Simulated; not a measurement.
The reference is Li2S in the anti-fluorite structure (space group Fm-3m, No. 225; a = 5.706 Å). Axes: x, y, z lie along the cube axes.

Computed with plane-wave PAW DFT at the PBE level (unnamed code 420 eV), without spin-orbit coupling.

Strains are applied to the cell and any free atomic positions relax; under biaxial strain the out-of-plane vector relaxes too.

One change was made to it. Results:

| quantity | base | after |
|---|---|---|
| smallest direct gap | 4.25 eV | 4.19 eV |
| hole mass | – | 0.48 mₑ out of plane, 0.96 mₑ in plane (at Γ) |
| electron mass | 0.64 mₑ along k, 0.34 mₑ across (at X) | 0.63 mₑ along k, 0.35 mₑ across (at X) |
| valence-band top at Γ (three highest levels, from the VBM) | 0.00, 0.00, 0.00 eV | 0.00, -0.02, -0.02 eV |

**Question.** Name the change that was made.
(A) biaxial strain +2.50 %, plane normal [001], relaxed out of plane
(B) biaxial strain +2.00 %, plane normal [001], relaxed out of plane
(C) biaxial strain +0.50 %, plane normal [001], relaxed out of plane
(D) biaxial strain +3.00 %, plane normal [001], relaxed out of plane

**Answer.** C, biaxial strain +0.50 %, plane normal [001], relaxed out of plane. For comparison, the electron mass in the other runs: biaxial strain +2.00 %, plane normal [001], relaxed out of plane gives 0.61 mₑ along k, 0.36 mₑ across (at X); biaxial strain +3.00 %, plane normal [001], relaxed out of plane gives 0.60 mₑ along k, 0.36 mₑ across (at X); biaxial strain +2.50 %, plane normal [001], relaxed out of plane gives 0.61 mₑ along k, 0.36 mₑ across (at X).

Effective masses come from finite differences of ±0.01 Å⁻¹. Along k means along the line from Γ to the band edge. Whether these cells are dynamically stable was not tested.
